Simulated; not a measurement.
# Formation energies hydrides

Each is the energy of the compound less that of its elements in their usual solids (graphite, black P, α-B, solid Br, I and Hg) or diatomic gases, per atom. Values in eV/atom.

All numbers come from an electronic-structure code, plane waves with PAW, the program's default PAW set, cutoff 420 eV, 500 eV for r2SCAN. The structures are at rest with PBE+D3(BJ); other levels are single points on them. Neutral cells; Fermi-Dirac smearing of at most 0.10 eV in the solids, energies taken to zero width. The lattices are those relaxed with PBE+D3(BJ), so at other levels the solids can be strained, which adds to the spread. A dispersion term (D3(BJ), or D4 for r2SCAN) was computed beside these levels and is taken off wherever the name lacks it. No zero-point or thermal terms. The structures are the rest points that the relaxations reached, not proven lowest. In the polyacetylene chains the C–C bonds came out almost equal, whereas in real chains short and long bonds alternate. HC6 and RbPH3 have an odd number of electrons per cell, and their lowest magnetic state isn't established here. The runs are scalar-relativistic, without spin-orbit coupling. † marks rows with a model cell or a structure that isn't matched here to a measured phase.

```csv
system,PBE,PBE+D3(BJ),r2SCAN,r2SCAN+D4,PBEsol
HC6 (P31m) †,0.24,0.23,0.26,0.26,0.22
HC (trans-polyacetylene chains; P2_1/c) †,0.02,0.01,0.02,0.02,0.02
CsPbH3 (Pm-3m) †,0.09,0.06,0.03,0.02,0.05
RbPH3 (cubic perovskite) †,0.18,0.10,0.13,0.11,0.07
```

What the rows show:
- PBE+D3(BJ) less PBE: mean -0.03, median -0.02, from -0.08 to 0.00 eV/atom.
- r2SCAN less PBE: mean -0.02, median -0.02, from -0.07 to 0.02 eV/atom.
- r2SCAN+D4 less PBE: mean -0.03, median -0.03, from -0.08 to 0.02 eV/atom.
- PBEsol less PBE: mean -0.04, median -0.03, from -0.11 to 0.01 eV/atom.

The four rows are a draw from the systems computed at all these levels, not a survey.
